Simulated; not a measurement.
**Response to strain in Mg3Sb2**

Consider Mg3Sb2 (space group P-3m1, No. 164; a = 4.596 Å, c = 7.272 Å). Axes: x lies along a and z along c of the hexagonal cell.

Strains are applied to the cell and any free atomic positions relax; under stress the whole cell relaxes.

Levels (PAW): PBE (420 eV, without spin-orbit coupling); r2SCAN (500 eV, scalar-relativistic without spin-orbit coupling); HSE06 (420 eV, no spin-orbit coupling); PBE+SOC (420 eV, noncollinear with spin-orbit coupling).

Band gaps by level, all at the geometries relaxed with PBE:

```json
[
 {"case": "base", "PBE": "0.15 eV", "r2SCAN": "0.59 eV", "HSE06": "0.60 eV", "PBE+SOC": "zero"},
 {"case": "isotropic strain −4.83 %", "PBE": "zero", "r2SCAN": "0.35 eV", "HSE06": "(withheld)", "PBE+SOC": "zero"},
 {"case": "isotropic strain −2.23 %", "PBE": "0.19 eV", "r2SCAN": "(withheld)", "HSE06": "0.58 eV", "PBE+SOC": "0.07 eV"},
 {"case": "uniaxial stress, 0.5 GPa tension along z", "PBE": "0.19 eV", "r2SCAN": "0.63 eV", "HSE06": "0.64 eV", "PBE+SOC": "0.07 eV"}
]
```

**Question.** What belongs in the blanks?

**Answer.** 
- isotropic strain −4.83 %, HSE06: 0.43 eV
- isotropic strain −2.23 %, r2SCAN: 0.51 eV

Single points use the geometry relaxed with PBE. HSE06 was sampled on its mesh, a few special points and the semilocal edge points, so its gap is an upper bound. Differences between runs with and without spin-orbit coupling are approximate. Spin-orbit coupling, missing from the scalar runs, can matter with Sb. Stability under load was not tested beyond the relaxation. The runs without spin-orbit coupling are not spin-polarised. Gaps under 0.05 eV, about the width of the smearing, are given as zero. A zero or small gap of Mg3Sb2 can be the functional's error rather than a property of the material.
